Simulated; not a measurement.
Given:

```xyz
2
Lattice="0.0650 3.2192 3.2192 3.2192 0.0650 3.2192 3.2842 3.2842 0.0000" Properties=species:S:1:pos:R:3 pbc="T T T"
Mg     0.0000     0.0000     0.0253
Te     1.6421     1.6421     1.5843
```

No spin polarisation.

Method: plane-wave PAW DFT at the PBEsol level (unnamed code 420 eV), without spin-orbit coupling, earlier PAW set. Γ-centred 9×9×9 mesh, Fermi–Dirac width 0.05 eV.

Task: Predict the band gap and pressure.

Result: The band gap is 2.20 eV. The pressure (mean of the normal stresses, compression positive) is -0.01 GPa.

With Te present, leaving out spin-orbit coupling can change the band edges. The cells carry an imposed strain or load. No phonon test of stability was made. The cell was made from MgTe in the zinc blende structure (space group F-43m, No. 216) by this change: tensor shear ε_xy = +2.02 %.
